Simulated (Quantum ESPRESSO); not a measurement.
**Quantum ESPRESSO run on Os2Si2La (I4/mmm, 5 atoms in the cell): self-consistent single point**

Computed with PBEsol, GBRV 1.5 ultrasoft (PBESOL) pseudopotentials (plane waves; Quantum ESPRESSO).

This input was run:

```fortran
&CONTROL
 calculation = 'scf'
 prefix = 'La(SiOs)2'
 outdir = './out'
 pseudo_dir = './'
 verbosity = 'high'
 tprnfor = .true.
 tstress = .true.
/
&SYSTEM
 ibrav = 0
 nat = 5
 ntyp = 3
 ecutwfc = 40
 ecutrho = 320
 occupations = 'smearing'
 smearing = 'gauss'
 degauss = 0.0036749
/
&ELECTRONS
 conv_thr = 1.0d-10
/
ATOMIC_SPECIES
Os   190.2300  os_pbesol_v1.2.uspp.F.UPF
Si    28.0850  si_pbesol_v1.uspp.F.UPF
La   138.9055  la_pbesol_v1.uspp.F.UPF
ATOMIC_POSITIONS {crystal}
Os    0.7500000000    0.2500000000    0.5000000000
Os    0.2500000000    0.7500000000    0.5000000000
Si    0.3750000000    0.3750000000    0.0000000000
Si    0.6250000000    0.6250000000    0.0000000000
La    0.0000000000    0.0000000000    0.0000000000
K_POINTS {automatic}
9 9 9  0 0 0
CELL_PARAMETERS {angstrom}
  -2.0997500000     2.0997500000     5.0304500000
   2.0997500000    -2.0997500000     5.0304500000
   2.0997500000     2.0997500000    -5.0304500000
```

Output, abridged:

```
     Message from routine setup:
     using ibrav=0 with symmetry is DISCOURAGED, use correct ibrav instead
     G-vector sticks info
     --------------------
     sticks:   dense  smooth     PW     G-vecs:    dense   smooth      PW
     Sum        2717    1365    425                57943    20463    3597

     bravais-lattice index     =            0
     lattice parameter (alat)  =      11.0389  a.u.
     unit-cell volume          =     598.6853 (a.u.)^3
     number of atoms/cell      =            5
     number of atomic types    =            3
     number of electrons       =        51.00
     number of Kohn-Sham states=           31
     kinetic-energy cutoff     =      40.0000  Ry
     charge density cutoff     =     320.0000  Ry
     scf convergence threshold =      1.0E-10
     mixing beta               =       0.7000
     number of iterations used =            8  plain     mixing
     Exchange-correlation= SLA  PW   PSX  PSC
                           (   1   4  10   8   0   0   0)

     crystal axes: (cart. coord. in units of alat)
               a(1) = (  -0.359453   0.359453   0.861155 )
               a(2) = (   0.359453  -0.359453   0.861155 )
               a(3) = (   0.359453   0.359453  -0.861155 )

     reciprocal axes: (cart. coord. in units 2 pi/alat)
               b(1) = (  0.000000  1.391003  0.580616 )
               b(2) = (  1.391003  0.000000  0.580616 )
               b(3) = (  1.391003  1.391003  0.000000 )

     ./os_pbesol_v1.2.uspp.F.UPF
     Pseudo is Ultrasoft + core correction, Zval = 16.0
     Using radial grid of  983 points,  8 beta functions with:
     Q(r) pseudized with  8 coefficients,  rinner =    1.150   1.150   1.150
                                                       1.150   1.150   1.150
                                                       1.150

     ./si_pbesol_v1.uspp.F.UPF
     Pseudo is Ultrasoft + core correction, Zval =  4.0
   [... lines left out ...]
         5        La     tau(   5) = (   0.0000000   0.0000000   0.0000000  )

   Crystallographic axes

     site n.     atom                  positions (cryst. coord.)
         1        Os     tau(   1) = (  0.7500000  0.2500000  0.5000000  )
         2        Os     tau(   2) = (  0.2500000  0.7500000  0.5000000  )
         3        Si     tau(   3) = (  0.3750000  0.3750000  0.0000000  )
         4        Si     tau(   4) = (  0.6250000  0.6250000  0.0000000  )
         5        La     tau(   5) = (  0.0000000  0.0000000  0.0000000  )

     number of k points=    75  Gaussian smearing, width (Ry)=  0.0037
                       cart. coord. in units 2pi/alat
        k(    1) = (   0.0000000   0.0000000   0.0000000), wk =   0.0027435
        k(    2) = (   0.1545559   0.1545559   0.0000000), wk =   0.0109739
        k(    3) = (   0.3091118   0.3091118   0.0000000), wk =   0.0109739
   [... 72 lines left out ...]

     Dense  grid:    57943 G-vectors     FFT dimensions: (  64,  64,  64)

     Smooth grid:    20463 G-vectors     FFT dimensions: (  45,  45,  45)

     Initial potential from superposition of free atoms

     starting charge      49.9692, renormalised to      51.0000

     negative rho (up, down):  3.321E-01 0.000E+00
     Self-consistent Calculation

     iteration #  1     ecut=    40.00 Ry     beta= 0.70
     Davidson diagonalization with overlap

---- Real-time Memory Report at c_bands before calling an iterative solver
           575 MiB given to the printing process from OS
           156 MiB allocation reported by mallinfo(arena+hblkhd)
------------------
     ethr =  1.00E-02,  avg # of iterations =  2.0

     Threshold (ethr) on eigenvalues was too large:
     Diagonalizing with lowered threshold

     Davidson diagonalization with overlap

---- Real-time Memory Report at c_bands before calling an iterative solver
           670 MiB given to the printing process from OS
           180 MiB allocation reported by mallinfo(arena+hblkhd)
------------------
     ethr =  5.06E-04,  avg # of iterations =  2.0

     negative rho (up, down):  3.174E-01 0.000E+00

     total energy              =    -518.59600364 Ry
     estimated scf accuracy    <       0.29566411 Ry

     iteration #  2     ecut=    40.00 Ry     beta= 0.70
     Davidson diagonalization with overlap

   [... lines left out ...]
     estimated scf accuracy    <       0.32436808 Ry

   [... 6 blocks of this kind left out ...]

     iteration # 10     ecut=    40.00 Ry     beta= 0.70
     Davidson diagonalization with overlap

---- Real-time Memory Report at c_bands before calling an iterative solver
           692 MiB given to the printing process from OS
           198 MiB allocation reported by mallinfo(arena+hblkhd)
------------------
     ethr =  1.37E-11,  avg # of iterations =  7.1

     negative rho (up, down):  3.036E-01 0.000E+00

     total energy              =    -518.69746023 Ry
     estimated scf accuracy    <          9.7E-10 Ry

     iteration # 11     ecut=    40.00 Ry     beta= 0.70
     Davidson diagonalization with overlap

---- Real-time Memory Report at c_bands before calling an iterative solver
           692 MiB given to the printing process from OS
           198 MiB allocation reported by mallinfo(arena+hblkhd)
------------------
     ethr =  1.90E-12,  avg # of iterations =  3.3

     negative rho (up, down):  3.036E-01 0.000E+00
     End of self-consistent calculation

          k = 0.0000 0.0000 0.0000 (  2515 PWs)   bands (ev):

   -69.8006 -69.7818 -29.3357 -29.3357 -29.1291 -29.1291 -29.1013 -29.0537
   -16.2002   0.0307   0.0539   0.0539   5.0477   8.1236   9.5886  11.7075
    11.8067  11.8067  13.9033  13.9033  13.9111  14.3102  14.7841  15.1304
    15.3280  15.3280  16.1874  17.6431  17.6431  17.9240  18.6877

     occupation numbers
     1.0000   1.0000   1.0000   1.0000   1.0000   1.0000   1.0000   1.0000
     1.0000   1.0000   1.0000   1.0000   1.0000   1.0000   1.0000   1.0000
     1.0000   1.0000   1.0000   1.0000   1.0000   1.0000   1.0000   1.0000
     1.0000   1.0000   0.0000   0.0000   0.0000   0.0000   0.0000

          k = 0.1546 0.1546 0.0000 (  2545 PWs)   bands (ev):

   -69.7995 -69.7829 -29.3390 -29.3095 -29.1570 -29.1268 -29.0984 -29.0564
   -16.1949  -0.0187   0.0190   0.0386   5.3388   8.2013   9.8163  11.3291
    11.9742  12.0462  13.0019  13.1930  14.5213  14.6382  14.7255  15.1399
    15.2577  15.2710  15.9113  17.0823  17.8991  17.9620  18.7370

     occupation numbers
     1.0000   1.0000   1.0000   1.0000   1.0000   1.0000   1.0000   1.0000
     1.0000   1.0000   1.0000   1.0000   1.0000   1.0000   1.0000   1.0000
     1.0000   1.0000   1.0000   1.0000   1.0000   1.0000   1.0000   1.0000
     1.0000   1.0000   0.0000   0.0000   0.0000   0.0000   0.0000

   [... 73 blocks of this kind left out ...]

     the Fermi energy is    15.7011 ev

!    total energy              =    -518.69746023 Ry
     estimated scf accuracy    <          5.7E-11 Ry
     smearing contrib. (-TS)   =      -0.00029285 Ry
     internal energy E=F+TS    =    -518.69716738 Ry

     The total energy is F=E-TS. E is the sum of the following terms:
     one-electron contribution =    -148.48442221 Ry
     hartree contribution      =      99.57051480 Ry
     xc contribution           =    -132.25116689 Ry
     ewald contribution        =    -337.53209308 Ry

     convergence has been achieved in  11 iterations

     negative rho (up, down):  3.036E-01 0.000E+00

     Forces acting on atoms (cartesian axes, Ry/au):

     atom    1 type  1   force =    -0.00000000   -0.00000000    0.00000000
     atom    2 type  1   force =     0.00000000    0.00000000    0.00000000
     atom    3 type  2   force =     0.00000000    0.00000000   -0.05129895
     atom    4 type  2   force =     0.00000000   -0.00000000    0.05129895
     atom    5 type  3   force =     0.00000000    0.00000000    0.00000000

     Total force =     0.072548     Total SCF correction =     0.000007

     negative rho (up, down):  3.036E-01 0.000E+00
          total   stress  (Ry/bohr**3)                   (kbar)     P=      -58.24
  -0.00043136   0.00000000   0.00000000          -63.46        0.00        0.00
   0.00000000  -0.00043136   0.00000000            0.00      -63.46        0.00
   0.00000000   0.00000000  -0.00032491            0.00        0.00      -47.80

   JOB DONE.
```

The run converged in 11 iterations.

The starting cell comes from a database of published, mostly measured structures (it also holds non-ambient and calculated ones), without a prior relaxation at this level. Spin polarisation is off. With a pressure of about -6 GPa the cell is away from its equilibrium volume at this level. Forces in this geometry exceed 1 eV/Å.

Cost on one core of a shared machine: roughly 6 min.
